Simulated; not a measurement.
A thermal frame of free sheet of monolayer 1H WS2, cell W16S32, with vacuum along z, from MD with PBE at 300 K. Method: PBE (plane waves, PAW).

```json
{
 "plane_wave_cutoff": "420 eV",
 "k-points": "Γ only",
 "Fermi-Dirac width": "0.050 eV",
 "spin": "not polarised; no spin-orbit coupling"
}
```

A check of the k-sampling: on the last frame of the same run a denser mesh moved the PBE forces by 0.030 eV/Å rms and the free energy by 18 meV/atom.

```yaml
crystal:
  lattice:
    - [12.74960, 0.00000, 0.00000]
    - [-6.37480, 11.04148, 0.00000]
    - [0.00000, 0.00000, 16.14233]
  atoms:
    - { symbol: S, position: [0.16666, 0.08347, 0.60021] }
    - { symbol: S, position: [0.15324, 0.06870, 0.40572] }
    - { symbol: W, position: [0.08077, 0.16253, 0.49583] }
    - { symbol: S, position: [0.16203, 0.33157, 0.59381] }
    - { symbol: S, position: [0.16111, 0.32553, 0.40345] }
    - { symbol: W, position: [0.07694, 0.40985, 0.50313] }
    - { symbol: S, position: [0.15198, 0.58598, 0.60200] }
    - { symbol: S, position: [0.15383, 0.58099, 0.41071] }
    - { symbol: W, position: [0.07458, 0.66787, 0.50492] }
    - { symbol: S, position: [0.15881, 0.83204, 0.60503] }
    - { symbol: S, position: [0.16601, 0.83039, 0.40675] }
    - { symbol: W, position: [0.07113, 0.90839, 0.50590] }
    - { symbol: S, position: [0.39904, 0.06990, 0.60231] }
    - { symbol: S, position: [0.41444, 0.07163, 0.41328] }
    - { symbol: W, position: [0.32613, 0.16290, 0.50173] }
    - { symbol: S, position: [0.40724, 0.33160, 0.59735] }
    - { symbol: S, position: [0.42063, 0.32843, 0.40583] }
    - { symbol: W, position: [0.33020, 0.41252, 0.49682] }
    - { symbol: S, position: [0.41236, 0.57666, 0.59671] }
    - { symbol: S, position: [0.41390, 0.58469, 0.39830] }
    - { symbol: W, position: [0.32573, 0.66234, 0.50259] }
    - { symbol: S, position: [0.40145, 0.81988, 0.60343] }
    - { symbol: S, position: [0.41400, 0.82506, 0.41116] }
    - { symbol: W, position: [0.32277, 0.90758, 0.50819] }
    - { symbol: S, position: [0.65990, 0.07811, 0.61107] }
    - { symbol: S, position: [0.66011, 0.07234, 0.40958] }
    - { symbol: W, position: [0.57614, 0.15783, 0.50895] }
    - { symbol: S, position: [0.65990, 0.32375, 0.60466] }
    - { symbol: S, position: [0.65697, 0.31782, 0.40836] }
    - { symbol: W, position: [0.58101, 0.41478, 0.50371] }
    - { symbol: S, position: [0.66337, 0.58584, 0.60254] }
    - { symbol: S, position: [0.67189, 0.58155, 0.40590] }
    - { symbol: W, position: [0.58247, 0.66220, 0.50171] }
    - { symbol: S, position: [0.65986, 0.82606, 0.60086] }
    - { symbol: S, position: [0.66327, 0.83168, 0.40687] }
    - { symbol: W, position: [0.57455, 0.91078, 0.50928] }
    - { symbol: S, position: [0.91257, 0.08310, 0.60412] }
    - { symbol: S, position: [0.90334, 0.07366, 0.40531] }
    - { symbol: W, position: [0.82308, 0.15737, 0.50746] }
    - { symbol: S, position: [0.91709, 0.33169, 0.59896] }
    - { symbol: S, position: [0.91526, 0.32070, 0.40632] }
    - { symbol: W, position: [0.82701, 0.40925, 0.50126] }
    - { symbol: S, position: [0.90680, 0.56927, 0.60720] }
    - { symbol: S, position: [0.90827, 0.57447, 0.40802] }
    - { symbol: W, position: [0.82698, 0.66056, 0.50841] }
    - { symbol: S, position: [0.90986, 0.83560, 0.60104] }
    - { symbol: S, position: [0.90073, 0.82752, 0.41077] }
    - { symbol: W, position: [0.82118, 0.91680, 0.50933] }
```

Q: Give the forces on atoms 1, 5, 6, 12, 19, 24, 25, 26, 28, 35, 38, 41, 43, 45, 47, 48 (eV/Å), the Kohn-Sham gap at the supercell's Γ point.

A: 
| atom | Fx Fy Fz |
|---|---|
| S1 | -0.969 -0.355 -0.439 |
| S5 | -0.211 0.710 -0.764 |
| W6 | 0.009 1.212 -0.527 |
| W12 | 1.019 1.007 -0.572 |
| S19 | -0.239 0.025 -0.292 |
| W24 | 0.702 -0.310 -0.621 |
| S25 | -0.042 -0.229 -0.905 |
| S26 | -0.621 0.309 0.431 |
| S28 | -0.194 0.672 -0.705 |
| S35 | -0.570 -0.056 0.483 |
| S38 | 0.167 0.473 0.466 |
| S41 | -1.137 0.177 0.046 |
| S43 | -0.224 0.609 -1.128 |
| W45 | 0.430 0.282 -0.382 |
| S47 | 0.397 0.097 0.178 |
| W48 | 1.911 -0.470 -1.538 |
Kohn-Sham gap at the supercell's Γ point: 2.11 eV
